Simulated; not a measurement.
The parent structure is HfO$_{2}$ in the fluorite structure (space group Fm-3m, No. 225; a = 5.0981 Å).

(Cell as relaxed with PBE.)

Levels (PAW, earlier PAW set): PBE (420 eV, scalar-relativistic without spin-orbit coupling); PBEsol (420 eV, scalar-relativistic without spin-orbit coupling).

Each level relaxes its own structure.

| quantity | PBE | PBEsol |
|---|---|---|
| volume per atom | 11.04 Å³ | ? |
| lattice parameter a | 5.098 Å | ? |
| band gap | 3.75 eV | ? |
| gap character | direct at X | ? |
| electron mass (principal values) | 0.74, 0.74, 1.2 mₑ | ? |

Problem. Predict the PBEsol column.

Solution. 
- volume per atom, PBEsol: 10.70 Å³
- lattice parameter a, PBEsol: 5.045 Å
- band gap, PBEsol: 3.69 eV
- gap character, PBEsol: direct at X
- electron mass (principal values), PBEsol: 0.70, 0.70, 1.1 mₑ

PBE's volume per atom lies 0.34 Å³ above PBEsol's (3.2 %); PBE's lattice parameter a lies 0.0536 Å above PBEsol's (1.1 %); PBE's band gap lies 0.06 eV above PBEsol's; the two agree on the gap character. Neither level is exact; PBEsol is the comparison here, not a measurement.

With Hf present, leaving out spin-orbit coupling can change the band edges. Masses are band curvatures over ±0.01 Å⁻¹ around the edge. Whether these cells are dynamically stable was not tested. This is not the structure that HfO2 has at room temperature and ambient pressure.
